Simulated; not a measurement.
**A computed series for Sr: response to strain**

Start from Sr in the fcc (Cu type) structure (space group Fm-3m, No. 225; a = 6.029 Å). Axes: x, y, z lie along the cube axes.

Strains are applied to the cell and any free atomic positions relax; under biaxial strain the out-of-plane vector relaxes too.

Method: DFT with PBE, PAW potentials and a 420 eV plane-wave cutoff, no spin-orbit coupling.

Notes on the quantities. energy relative to the base: free energy F; pressure: mean of the normal stresses, compression positive.

```csv
variant,energy relative to the base,pressure,shortest interatomic distance
base,0 meV/atom,0.0 GPa,4.263 Å
"biaxial strain −3.00 %, plane normal [001], relaxed out of plane",+4.2 meV/atom,0.3 GPa,4.135 Å
"biaxial strain −1.50 %, plane normal [001], relaxed out of plane",+1.0 meV/atom,0.1 GPa,4.199 Å
"biaxial strain −1.00 %, plane normal [001], relaxed out of plane",+0.4 meV/atom,0.1 GPa,4.220 Å
"biaxial strain −0.50 %, plane normal [001], relaxed out of plane",+0.1 meV/atom,0.0 GPa,4.242 Å
"biaxial strain +1.00 %, plane normal [001], relaxed out of plane",+0.3 meV/atom,-0.1 GPa,4.255 Å
"biaxial strain +1.50 %, plane normal [001], relaxed out of plane",+0.7 meV/atom,-0.1 GPa,4.250 Å
"biaxial strain +2.00 %, plane normal [001], relaxed out of plane",+1.2 meV/atom,-0.1 GPa,4.244 Å
"biaxial strain +2.50 %, plane normal [001], relaxed out of plane",+1.8 meV/atom,-0.1 GPa,4.237 Å
"biaxial strain +3.00 %, plane normal [001], relaxed out of plane",+2.4 meV/atom,-0.1 GPa,4.230 Å
```

Whether these cells are dynamically stable was not tested.
